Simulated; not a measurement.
**Carrier properties of ZnO under load (space group R3m)**

Consider the following.

```xyz
2
Lattice="-0.0119 2.2666 2.2666 2.2666 -0.0119 2.2666 2.2666 2.2666 -0.0119" Properties=species:S:1:pos:R:3 pbc="T T T"
Zn     0.0029     0.0029     0.0029
O      3.3881     3.3881     3.3881
```

All values below come from PBEsol with spin-orbit coupling, rigid bands (plane waves, PAW). Condition of this run: uniaxial stress along [111] of 1 GPa (compression positive) (the target of the relaxation). Geometry: cell and atoms relaxed with PBEsol, then loaded as said.

```
Item                                                                                                                                                            Value
---------------------------------------------------------------------------------------------------------------------------------------  ----------------------------
band gap                                                                                                                                                      0.57 eV
electron conductivity mass (300 K, dilute)                                                                                                                   0.138 mₑ
hole conductivity mass (300 K, dilute)                                                                                                                        1.77 mₑ
effective density of states N_c (300 K)                                                                                                                   1.2e18 cm⁻³
effective density of states N_v (300 K)                                                                                                                   8.5e19 cm⁻³
density-of-states mass, electrons                                                                                                                            0.131 mₑ
density-of-states mass, holes                                                                                                                                  2.2 mₑ
Seebeck coefficient, n-type 1e19 cm⁻³, 300 K                                                                                                                 -85 μV/K
best n-type power factor at 300 K for τ = 10 fs (best axis; densities from 1e16 to 1e21 cm⁻³ tried, whether or not they can be reached)  1.33 μW/(cm·K²) at 3e18 cm⁻³
Seebeck coefficient, p-type 1e19 cm⁻³, 300 K                                                                                                                 464 μV/K
```

Rigid bands; masses and Seebeck coefficients take one relaxation time τ for all states and one kind of carrier; polarons and phonon drag are left out.

ZnO under load (space group R3m) is not the form stable at room temperature and pressure; it is a metastable, high-pressure, high- or low-temperature or hypothetical form.
